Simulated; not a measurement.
## Point defects in ZnCu2SnSe4

Start from an 8-atom supercell of ZnCu2SnSe4 (space group I-4, No. 82; a = 5.764 Å, c = 11.526 Å) at its relaxed geometry.

One neutral defect a cell, atoms relaxed at fixed cell.

Method: plane-wave PAW DFT at the PBE level (unnamed code 420 eV), without spin-orbit coupling, earlier PAW set.

```tsv
case	largest displacement of a host atom from its site in the perfect cell	pressure
perfect supercell	–	0.0 GPa
Se vacancy, unshaken start	0.75 Å	0.0 GPa
Sn on a Zn site (antisite)	0.65 Å	4.5 GPa
Cu interstitial (started 2.37 Å from the nearest host atom)	…	…
Sn vacancy	0.25 Å	-1.2 GPa
Sn on a Cu site (antisite)	1.54 Å	4.7 GPa
```

Complete the table.


- Cu interstitial (started 2.37 Å from the nearest host atom), largest displacement of a host atom from its site in the perfect cell: 0.29 Å
- Cu interstitial (started 2.37 Å from the nearest host atom), pressure: 4.9 GPa

The cell is small, so the values are those of an ordered compound at a high defect concentration; dilute-limit values will differ. A case with no gap was solved on a k-mesh chosen for an insulator, which is coarse for it. The Se vacancy started from the unshaken host sites, where removing the Se atom leaves no symmetry (P1); the other defects started slightly shaken. The final runs are not spin-polarised.
